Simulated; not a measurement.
(Sn)18/(AgI)2 zinc blende (110) superlattice on InSb (AgI held in this type, which need not be the stable form) (the substrate's cell is 0.3 % off cubic on its mesh, so the two in-plane strains differ)

A (110) superlattice of 18 layers of Sn and 2 of AgI (both in the zinc blende type), in-plane lattice that of InSb; the cell holds Sn36Ag2I2 (AgI held in this type, which need not be the stable form); the substrate's cell, relaxed on its own mesh, departs from cubic by 0.3 %.

Computed with PBE (plane waves to 420 eV, PAW). No spin–orbit coupling; with elements this heavy it can move edges by tenths of an eV. Its k-point mesh 7×5×1, Fermi–Dirac width 0.01 eV.

- period = 47.37 Å
- in-plane lattice vector = 4.696 Å
- strain of bulk Sn held on this lattice, in plane and along the normal = -0.25 and -0.50 %, then +0.45 %
- PBE gap of the superlattice over the mesh and listed points off it = closed, bands overlapping by 0.2 eV

```
CELL_PARAMETERS angstrom
      4.69647     0.00000     0.00000
      0.00000     6.62475     0.00000
      0.00000     0.00000    47.36635
ATOMIC_POSITIONS crystal
  Sn 0.00000 0.03069 0.00696
  Sn 0.50000 0.27168 0.99673
  Sn 0.50000 0.48283 0.05015
  Sn 0.00000 0.73511 0.05173
  Sn 0.00000 0.99168 0.10101
  Sn 0.50000 0.24345 0.10081
  Sn 0.50000 0.49098 0.15076
  Sn 0.00000 0.74252 0.15088
  Sn 0.00000 0.99164 0.20070
  Sn 0.50000 0.24303 0.20068
  Sn 0.50000 0.49173 0.25055
  Sn 0.00000 0.74293 0.25057
  Sn 0.00000 0.99198 0.30042
  Sn 0.50000 0.24321 0.30043
  Sn 0.50000 0.49200 0.35029
  Sn 0.00000 0.74333 0.35029
  Sn 0.00000 0.99202 0.40016
  Sn 0.50000 0.24348 0.40018
  Sn 0.50000 0.49202 0.45006
  Sn 0.00000 0.74348 0.45004
  Sn 0.00000 0.99200 0.49992
  Sn 0.50000 0.24333 0.49993
  Sn 0.50000 0.49198 0.54980
  Sn 0.00000 0.74321 0.54979
  Sn 0.00000 0.99173 0.59967
  Sn 0.50000 0.24293 0.59964
  Sn 0.50000 0.49164 0.64952
  Sn 0.00000 0.74303 0.64954
  Sn 0.00000 0.99098 0.69946
  Sn 0.50000 0.24252 0.69933
  Sn 0.50000 0.49168 0.74920
  Sn 0.00000 0.74345 0.74941
  Sn 0.00000 0.98283 0.80007
  Sn 0.50000 0.23511 0.79848
  Sn 0.50000 0.53069 0.84325
  Sn 0.00000 0.77168 0.85349
  Ag 0.00000 0.03185 0.89726
  I  0.50000 0.30383 0.89944
  Ag 0.50000 0.53185 0.95296
  I  0.00000 0.80383 0.95078
```
